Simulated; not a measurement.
(SrZrO3)3/(BaZrO3)2 cubic perovskite (001) superlattice on SrZrO3 (SrZrO3 held in this type, which need not be the stable form; untilted and non-polar, as the cell's symmetry holds it, where a distortion can lie lower), space group P4/mmm.

```yaml
crystal:
  lattice:
    - [4.17207, 0.00000, 0.00000]
    - [0.00000, 4.17207, 0.00000]
    - [0.00000, 0.00000, 21.02806]
  atoms:
    - { symbol: Sr, position: [0.00000, 0.00000, 0.99904] }
    - { symbol: O, position: [0.50000, 0.50000, 0.99900] }
    - { symbol: Zr, position: [0.50000, 0.50000, 0.09825] }
    - { symbol: O, position: [0.50000, 0.00000, 0.09828] }
    - { symbol: O, position: [0.00000, 0.50000, 0.09828] }
    - { symbol: Sr, position: [0.00000, 0.00000, 0.19742] }
    - { symbol: O, position: [0.50000, 0.50000, 0.19742] }
    - { symbol: Zr, position: [0.50000, 0.50000, 0.29660] }
    - { symbol: O, position: [0.50000, 0.00000, 0.29657] }
    - { symbol: O, position: [0.00000, 0.50000, 0.29657] }
    - { symbol: Sr, position: [0.00000, 0.00000, 0.39581] }
    - { symbol: O, position: [0.50000, 0.50000, 0.39585] }
    - { symbol: Zr, position: [0.50000, 0.50000, 0.49462] }
    - { symbol: O, position: [0.50000, 0.00000, 0.49334] }
    - { symbol: O, position: [0.00000, 0.50000, 0.49334] }
    - { symbol: Ba, position: [0.00000, 0.00000, 0.59600] }
    - { symbol: O, position: [0.50000, 0.50000, 0.59624] }
    - { symbol: Zr, position: [0.50000, 0.50000, 0.69742] }
    - { symbol: O, position: [0.50000, 0.00000, 0.69742] }
    - { symbol: O, position: [0.00000, 0.50000, 0.69742] }
    - { symbol: Ba, position: [0.00000, 0.00000, 0.79885] }
    - { symbol: O, position: [0.50000, 0.50000, 0.79861] }
    - { symbol: Zr, position: [0.50000, 0.50000, 0.90022] }
    - { symbol: O, position: [0.50000, 0.00000, 0.90151] }
    - { symbol: O, position: [0.00000, 0.50000, 0.90151] }
```

These are PBE (plane waves to 420 eV, PAW) values and carry that method's errors. Scalar-relativistic, without spin–orbit coupling; PBE gaps are too small against experiment. Its k-point mesh 6×6×1, Fermi–Dirac width 0.01 eV.

Question: List the levels next to the gap at Γ of this cell's own (folded) zone, from the top of the valence band (the table ends after a fixed count of bands, which can cut a degenerate set).

Answer: 
```tsv
band	E − E_v (eV)
v4	-0.398
v3	-0.334
v2	-0.312
v1	-0.312
c1	3.208
c2	3.208
c3	3.219
c4	3.365
```
